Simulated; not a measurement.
Take Sn in the diamond structure (space group Fd-3m, No. 227; a = 6.540 Å) as the base. Axes: x, y, z lie along the cube axes.

Computed with PBEsol, PAW, 420 eV (no spin-orbit coupling).

For the base:

```
Property                         Value
-----------------------------  -------
Shortest interatomic distance  2.832 Å
```

Modification: a free-standing slab of 5 layers (10 atoms, 2 a layer) is cut normal to [110], with 15 Å of vacuum and the in-plane cell held at bulk.

### Question
How does this affect the excess energy per area of both faces?

### Answer
The excess energy per area of both faces (slab less bulk energy over the cell's area: twice a surface energy) is 1.74 J/m² (uncertain by up to 0.05 J/m²).

### Question
How does this affect the shortest interatomic distance?

### Answer
The shortest interatomic distance decreases by 0.017 Å (2.832 Å → 2.815 Å).

### Question
How does this affect the change of the spacing d12 from its bulk value of 2.312 Å?

### Answer
The change of the spacing d12 from its bulk value of 2.312 Å comes out as 0.0 %.

The excess energy carries the mismatch between the slab's and the bulk's meshes. The atoms were relaxed with the slab's symmetry kept, which holds the two atoms of each surface layer at the same height: buckling and reconstruction of the faces were not allowed, and could lower the energy and change the spacings.
